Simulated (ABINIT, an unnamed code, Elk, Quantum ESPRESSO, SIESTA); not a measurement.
## One structure in several programs: TiCo (Pm-3m, 2 atoms in the cell)

Self-consistent single point.

```yaml
crystal:
  lattice:
    - [2.95505, 0.00000, 0.00000]
    - [0.00000, 2.95505, 0.00000]
    - [0.00000, 0.00000, 2.95505]
  atoms:
    - { symbol: Ti, position: [0.00000, 0.00000, 0.00000], spin: 1.0 }
    - { symbol: Co, position: [0.50000, 0.50000, 0.50000], spin: 3.0 }
```
(The spins are starting values, not results.)

Shared settings, as the unnamed code writes them: kpoints.mp_grid.grid = 4 4 4; scf.occupations.method = gaussian; scf.occupations.width = 0.1 eV. Potentials and cutoffs stand in the table.

```tsv
code	model	pressure (GPa)	size of the net moment (μB/atom)	cutoff
Quantum ESPRESSO	PBE, SSSP 1.1.2 efficiency (PBE) pseudopotentials	3.60	0.27	50 Ry
ABINIT	PBE, norm-conserving pseudopotentials (PseudoDojo nc-sr-05 PBE standard)	4.36	0.37	48 Ha
Elk	PBE, all-electron FP-LAPW, Elk's shipped species files, APW+lo basis with extra local orbitals	–	0.35	rgkmax 7.5
unnamed code	PBE, PAW files	4.25	0.37	420 eV
SIESTA	GGA PBE, numerical atomic orbitals DZP, PseudoDojo PBE standard norm-conserving potentials (rewritten from UPF to PSML)	-2.68	0.37	grid 350 Ry
```

A dash marks a value that a program does not give, or that is left out as unsure.

On the unnamed code's run: with one magnetic atom in the cell only a parallel order is possible.

The spread over the programs that give each value: pressure within 7.04 GPa; size of the net moment within 0.10 μB/atom.

SIESTA uses small atom-centred bases, whose incompleteness enters pressures, forces and empty levels differently from a plane-wave cutoff. Elk treats all electrons, but the usual bases taken here (sphere radii, linearisation, local orbitals, empty states) were not tested for convergence, so the values are no reference for the others. The unnamed code's pressure is given at a fixed set of plane waves, as the other plane-wave codes print theirs; with its correction for the finite basis it is 4.36 GPa. In the pressure, SIESTA (by 6.93) lies more than 1 GPa from the median of the plane-wave programs.

On the base mesh (8 8 8) the same programs gave: the unnamed code pressure 5.96 GPa; Quantum ESPRESSO pressure 5.28 GPa; ABINIT pressure 6.17 GPa; SIESTA pressure -0.76 GPa.

The values differ from the base mesh's, so the mesh still matters here: the table compares the programs at equal settings.

The starting cell comes from a database of computed structures (which also holds hypothetical and non-ambient phases and stackings), without a prior relaxation at this level. Its lattice was rescaled by a random factor within 2.5 % of one.

Left out of this page: GPAW (failed or unconverged).

Keys are those of the unnamed code.
